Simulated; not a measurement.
Fluorite NiSi2, treated with PBEsol (PAW).

Numerical settings: plane-wave cutoff 520 eV, 20×20×20 k mesh, Fermi–Dirac smearing 0.072 eV (set by the program), no spin polarisation, scalar-relativistic PAW data made under PBE.

Computed at the level's own relaxed cell.

Hill averages of the elastic tensor: K = 159.2 GPa, G = 52.0 GPa. Volume 13.052 Å³/atom, mean atomic mass 38.288 u.

Task: Work out the density, the sound velocities of a polycrystal and the elastic Debye temperature, and Pugh's ratio at this level.

Result: ρ = 1.66054 × 38.288/13.052 = 4.871 g/cm³. v_l = √[(K + 4G/3)/ρ] = 6.850 km/s and v_t = √(G/ρ) = 3.267 km/s. The mean follows from 3/v_m³ = 1/v_l³ + 2/v_t³: v_m = 3.675 km/s. Θ_D = (ħ/k_B) v_m (6π²/V)^(1/3) = 76.38 K Å s/km × 3.675 × 1.6555 Å⁻¹ = 465 K, counting all atoms of the cell. K/G = 3.06, to be set beside Pugh's rough bound of 1.75 between brittle and ductile metals.

The program is a quantum-chemistry and plane-wave code.
